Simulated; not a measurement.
## ZrS2: response to strain

The reference is ZrS$_{2}$ in the CdI2 type structure (space group P-3m1, No. 164; layered, stacked along the Cartesian z axis).

```yaml
crystal:
  lattice:
    - [3.63510, 0.00000, 0.00000]
    - [-1.81755, 3.14809, 0.00000]
    - [0.00000, 0.00000, 5.71982]
  atoms:
    - { symbol: Zr, position: [0.00000, 0.00000, 0.00000] }
    - { symbol: S, position: [0.33333, 0.66667, 0.25534] }
    - { symbol: S, position: [0.66667, 0.33333, 0.74466] }
```

Cartesian axes are those of the cell as printed.

Strains are applied to the cell and any free atomic positions relax; under biaxial strain the out-of-plane vector relaxes too.

Computed with plane-wave PAW DFT at the PBE-D3(BJ) level (unnamed code 420 eV), no SOC, earlier PAW set.

Base values:

- Band gap: 0.66 eV

Question: The aim is a band gap between 0.53 eV and 0.59 eV. Which of these changes reaches it?
A. uniaxial strain ε_yy = −0.49 %
B. isotropic strain +5.97 %
C. uniaxial strain ε_yy = +1.29 %
D. biaxial strain −1.68 %, plane normal [001], relaxed out of plane

Answer: D, biaxial strain −1.68 %, plane normal [001], relaxed out of plane. It gives 0.55 eV; uniaxial strain ε_yy = −0.49 % gives 0.63 eV; isotropic strain +5.97 % gives 1.26 eV; uniaxial strain ε_yy = +1.29 % gives 0.69 eV. Changes not listed may reach it too

Stability against distortions was not tested.
